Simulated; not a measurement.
Here is the system:

```
Mg2Ge
1.0
    0.00000     3.20340     3.20340
    3.20340     0.00000     3.20340
    3.20340     3.20340     0.00000
Ge Mg
1 2
Direct
  0.00000   0.00000   0.00000
  0.25000   0.25000   0.25000
  0.75000   0.75000   0.75000
```

No spin polarisation.

Level of theory: r2SCAN, without spin-orbit coupling. Γ-centred 9×9×9 mesh, Fermi–Dirac width 0.05 eV.

**Question.** Predict the gap character.

**Answer.** Indirect, Γ → X.

**Question.** Estimate the hole mass (degenerate bands, along [100]).

**Answer.** 0.10, 0.34, 0.34 mₑ (at Γ).

**Question.** What smallest direct gap does the calculation give?

**Answer.** 1.55 eV.

Load acts through the strain it causes; cell and atoms are relaxed under it. Effective masses come from finite differences of ±0.01 Å⁻¹. Stability against distortions was not tested. The cell was made from Mg₂Ge in the anti-fluorite structure (space group Fm-3m, No. 225) by this change: pressure −1 GPa.
